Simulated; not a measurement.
Starting structure for CH3 on the 1x1 (0001) surface of hcp Ti, one in a 2x2 cell, started at the site 'hollow Ti-Ti-Ti over Ti at depth 2.2 Å'.

```yaml
crystal:
  lattice:
    - [5.87727, 0.00000, 0.00000]
    - [-2.93864, 5.08987, 0.00000]
    - [0.00000, 0.00000, 26.00000]
  atoms:
    - { symbol: Ti, position: [0.33333, 0.16667, 0.36988] }
    - { symbol: Ti, position: [0.33333, 0.66667, 0.36988] }
    - { symbol: Ti, position: [0.83333, 0.16667, 0.36988] }
    - { symbol: Ti, position: [0.83333, 0.66667, 0.36988] }
    - { symbol: Ti, position: [0.16667, 0.33333, 0.45305] }
    - { symbol: Ti, position: [0.16667, 0.83333, 0.45305] }
    - { symbol: Ti, position: [0.66667, 0.33333, 0.45305] }
    - { symbol: Ti, position: [0.66667, 0.83333, 0.45305] }
    - { symbol: Ti, position: [0.33333, 0.16667, 0.54695] }
    - { symbol: Ti, position: [0.33333, 0.66667, 0.54695] }
    - { symbol: Ti, position: [0.83333, 0.16667, 0.54695] }
    - { symbol: Ti, position: [0.83333, 0.66667, 0.54695] }
    - { symbol: Ti, position: [0.16667, 0.33333, 0.63012] }
    - { symbol: Ti, position: [0.16667, 0.83333, 0.63012] }
    - { symbol: Ti, position: [0.66667, 0.33333, 0.63012] }
    - { symbol: Ti, position: [0.66667, 0.83333, 0.63012] }
    - { symbol: C, position: [0.33333, 0.16667, 0.69551] }
    - { symbol: H, position: [0.50858, 0.16667, 0.70974] }
    - { symbol: H, position: [0.33333, 0.34192, 0.70974] }
    - { symbol: H, position: [0.15808, 0.99141, 0.70974] }
```

Computed with PBE (plane waves to 420 eV, PAW).

Set-up: 20 atoms, 6.8 Å thick at the start under the adsorbate (thin: gaps and levels are the slab's own); mesh 6x6x1; 0.1 eV smearing; dipole correction on; 8 atoms held, the rest relaxed; start symmetry kept, larger cells not searched; no spin, no spin-orbit, no U, no dispersion correction. Held atoms (counted from 1): 1, 2, 3, 4, 5, 6, 7, 8.

Task: Which atoms move most when this structure relaxes, how far, and what energy is gained?

Result: the energy falls by 0.32 eV. At the end it is bonded to 3 Ti. In PBE it is, or lies within 0.03 eV of, the lowest of the starts that converged. Moves over a fifth of the largest (Å, atoms counted from 1):

```json
[
 {"atom": "H18", "Δx": "-0.15", "Δy": "0.50", "Δz": "0.21"},
 {"atom": "H19", "Δx": "-0.36", "Δy": "-0.38", "Δz": "0.21"},
 {"atom": "H20", "Δx": "0.51", "Δy": "-0.12", "Δz": "0.21"},
 {"atom": "Ti16", "Δx": "0.00", "Δy": "0.00", "Δz": "-0.14"},
 {"atom": "Ti13", "Δx": "0.04", "Δy": "-0.02", "Δz": "0.11"},
 {"atom": "Ti14", "Δx": "0.00", "Δy": "0.04", "Δz": "0.11"},
 {"atom": "Ti15", "Δx": "-0.04", "Δy": "-0.02", "Δz": "0.11"}
]
```

Path of the relaxation:

| step | E − E_final (eV) | largest force component (eV/Å) |
|---|---|---|
| 1 | 0.319 | 1.153 |
| 2 | 0.105 | 0.334 |
| 3 | 0.040 | 0.451 |
| 4 | 0.005 | 0.186 |
| 5 | 0.000 | 0.025 |
| 6 | 0.000 | 0.026 |
